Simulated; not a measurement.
**Al: response to strain**

The reference is Al in the fcc (Cu type) structure (space group Fm-3m, No. 225; a = 3.9839 Å; relaxed with 0.1 eV smearing). Axes: x, y, z lie along the cube axes.

Strains are applied to the cell and any free atomic positions relax; under biaxial strain the out-of-plane vector relaxes too.

The values are results of an electronic-structure code, LDA, PAW, cutoff 420 eV, without spin-orbit coupling, not measurements.

Candidates:
(a) biaxial strain −2.00 %, plane normal [001], relaxed out of plane
(b) biaxial strain −0.50 %, plane normal [001], relaxed out of plane
(c) biaxial strain +0.50 %, plane normal [001], relaxed out of plane
(d) biaxial strain −1.50 %, plane normal [001], relaxed out of plane
(e) biaxial strain +1.00 %, plane normal [001], relaxed out of plane

### Question
Order them by out-of-plane strain, highest first.

### Answer
(a) biaxial strain −2.00 %, plane normal [001], relaxed out of plane (+2.29 %), (d) biaxial strain −1.50 %, plane normal [001], relaxed out of plane (+1.75 %), (b) biaxial strain −0.50 %, plane normal [001], relaxed out of plane (+0.59 %), (c) biaxial strain +0.50 %, plane normal [001], relaxed out of plane (-0.59 %), (e) biaxial strain +1.00 %, plane normal [001], relaxed out of plane (-1.12 %)

Whether these cells are dynamically stable was not tested.
